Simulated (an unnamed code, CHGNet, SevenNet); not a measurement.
SiGe (model structure, started from the WC type, P-6m2, No. 187, 2 atoms in the cell): lattice parameter c by level of theory

No measured value is used here.

```
level (code)           value (Å)
---------------------  ---------
CHGNet 0.3.0               3.453
CHGNet-r²SCAN              3.276
SevenNet-0                 3.269
LDA (unnamed code)                 ___
PBE (unnamed code)                 ___
PBEsol (unnamed code)            3.218
PBE-D3(BJ) (unnamed code)        3.217
r²SCAN (unnamed code)            3.153
r²SCAN+rVV10 (unnamed code)      3.150
```

Task: Some entries are withheld; supply them.

Result: 
- LDA (unnamed code), value (Å): 3.200
- PBE (unnamed code), value (Å): 3.185

LDA's longer c doesn't mean a larger cell: its a is 3.541 Å, against 3.667 Å under PBE, so its volume is the smaller. The levels change the cell's shape as well as its size, and c alone doesn't rank them by volume.

Cutoffs differ between the levels. The unnamed code's density-functional and Hartree–Fock values are scalar-relativistic unless marked +SOC, with PAW data made under PBE.

Machine-learned potentials (CHGNet 0.3.0, CHGNet-r²SCAN, SevenNet-0) are trained on DFT data: a solid inside that data is no test of them.

A model structure was made by putting elements into a prototype or built by hand; it is no filed structure, need not be a known phase, and can be a saddle point held by its symmetry.
